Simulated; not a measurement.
Terminations of the (111) surface of germanium (Ge plane on top), measured from the surface 'H on every top atom'. Atoms come from or go to: Al: fcc Al, Au: fcc Au, B: alpha boron, Br: ½ Br2(g), Ge: germanium, H: ½ H2(g), I: ½ I2(g), P: black phosphorus, S: ⅛ S8(g). ΔE is the energy of forming the row's surface from that one (negative: more stable at these reservoirs); the vacuum level's shift is aligned on the shared bottom. No zero-point or thermal terms. These are constructed structures in small cells; real faces may alloy, dewet or reconstruct in larger ones, and not all known structures of the face are among them. Slabs of about 13 Å, Fermi-Dirac smearing of 0.025 eV. Bottom of the slabs: H caps. Relaxed from the named starts with such symmetry as they have, on meshes of like density; energies extrapolated to zero smearing; spin only where a row says so; no spin-orbit coupling, no U. Brackets mark spin-polarised runs, whose order is one that fits the cell. Where a second, spin-polarised start was run, the lower counts. A dash marks a value that is undefined for that row (no clear gap, or no work function of a gapped slab) or was not read reliably on its mesh.

The numbers are results of PBE (plane waves to 420 eV, PAW), not measurements.

```json
[
 {"surface": "(√3x√3)R30° B adatom at T4 (3 B–Ge bonds formed)", "atoms added per 1x1": "+0.333 B, -1 H", "ΔE per 1x1 (eV)": "1.09", "shift of the vacuum level (eV)": "0.34", "work function (eV)": "4.73"},
 {"surface": "(√3x√3)R30° Au adatom at H3", "atoms added per 1x1": "+0.333 Au, -1 H", "ΔE per 1x1 (eV)": "0.80", "shift of the vacuum level (eV)": "0.48", "work function (eV)": "4.92"},
 {"surface": "2x2 Ge adatom at T1 [spin start, no net moment]", "atoms added per 1x1": "+0.25 Ge, -1 H", "ΔE per 1x1 (eV)": "(withheld)", "shift of the vacuum level (eV)": "0.11", "work function (eV)": "4.55"},
 {"surface": "I on every top atom", "atoms added per 1x1": "-1 H, +1 I", "ΔE per 1x1 (eV)": "-0.65", "shift of the vacuum level (eV)": "0.62", "work function (eV)": "4.82"},
 {"surface": "Ge trimer, 2x2", "atoms added per 1x1": "+0.75 Ge, -1 H", "ΔE per 1x1 (eV)": "0.91", "shift of the vacuum level (eV)": "0.22", "work function (eV)": "–"},
 {"surface": "2x2 Ge adatom at T4", "atoms added per 1x1": "+0.25 Ge, -1 H", "ΔE per 1x1 (eV)": "0.52", "shift of the vacuum level (eV)": "0.07", "work function (eV)": "4.40"},
 {"surface": "SH on every top atom", "atoms added per 1x1": "+1 S", "ΔE per 1x1 (eV)": "-0.63", "shift of the vacuum level (eV)": "0.71", "work function (eV)": "–"},
 {"surface": "relaxed from the ideal Ge-terminated 1x1 [spin, 0.7 μB a cell]", "atoms added per 1x1": "-1 H", "ΔE per 1x1 (eV)": "(withheld)", "shift of the vacuum level (eV)": "0.08", "work function (eV)": "4.41"},
 {"surface": "(√3x√3)R30° Al adatom at H3", "atoms added per 1x1": "+0.333 Al, -1 H", "ΔE per 1x1 (eV)": "0.58", "shift of the vacuum level (eV)": "-0.17", "work function (eV)": "4.22"},
 {"surface": "(√3x√3)R30° Al adatom at T4", "atoms added per 1x1": "+0.333 Al, -1 H", "ΔE per 1x1 (eV)": "0.50", "shift of the vacuum level (eV)": "-0.25", "work function (eV)": "4.11"},
 {"surface": "full P adlayer on top sites [spin start, no net moment]", "atoms added per 1x1": "-1 H, +1 P", "ΔE per 1x1 (eV)": "1.70", "shift of the vacuum level (eV)": "1.22", "work function (eV)": "5.63"},
 {"surface": "Br on every top atom", "atoms added per 1x1": "+1 Br, -1 H", "ΔE per 1x1 (eV)": "(withheld)", "shift of the vacuum level (eV)": "1.23", "work function (eV)": "–"}
]
```

Question: Some entries are withheld; supply them.

Answer: 
- 2x2 Ge adatom at T1 [spin start, no net moment], ΔE per 1x1 (eV): 1.03
- relaxed from the ideal Ge-terminated 1x1 [spin, 0.7 μB a cell], ΔE per 1x1 (eV): 0.71
- Br on every top atom, ΔE per 1x1 (eV): -1.10
